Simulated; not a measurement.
Take Sn (space group I4_1/amd, No. 141; a = 5.886 Å, c = 3.184 Å) as the base.

Level of theory: r2SCAN (PAW, no SOC).

Before the change:

| Property | Result |
|---|---|
| Volume per atom | 27.58 Å³ |

Perturbation: H takes the place of Sn on all its sites, then cell and atoms are relaxed.

Tabulated Pauling electronegativity and covalent radius: Sn 1.96, 1.39 Å; H 2.20, 0.31 Å.

Q: Predict the new volume per atom.

A: The volume per atom falls by 24.225 Å³ (27.58 Å³ → 3.35 Å³).

Whether these cells are dynamically stable was not tested. As relaxed here, H is a hypothetical atomic phase, not in the database extracts checked: it went from the β-tin to the diamond structure (Fd-3m), with four equal H neighbours at 1.30 Å. Symmetry kept the atoms from pairing into H₂ molecules, which real hydrogen forms at ordinary pressure.
